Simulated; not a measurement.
Zr on the Al site (Zr_Al) in fcc Al (start: the Al site; 108-site cell, 4×4×4 shifted sampling), impurity bounded by its compound with the host (Δμ(Al) = 0.00 eV, Δμ(Zr) = -1.95 eV, bounded by ZrAl3 (I4/mmm); only phases computed here count, gases as isolated molecules at 0 K). Calculation: PBE, PAW (plane waves to 420 eV). In charge state 0 (not spin-polarised) the formation energy is 0.82 eV. The crystal has 6.06 × 10^22 Al sites per cm³. Reference phases: hcp Zr, fcc Al. The relaxation kept the symmetry of the site.

Problem. Estimate the equilibrium concentration at 1100 K in the dilute limit, leaving out vibrational entropy and degeneracy. Aluminium is molten at this temperature, so take the fcc solid as hypothetically kept from melting.

Solution. kT = 0.0948 eV; c = N exp(−E_f / kT) = 6.06 × 10^22 × exp(−8.7) ≈ 1 × 10^19 cm^-3. An error of 0.2 eV in E_f moves this by a factor of 8.
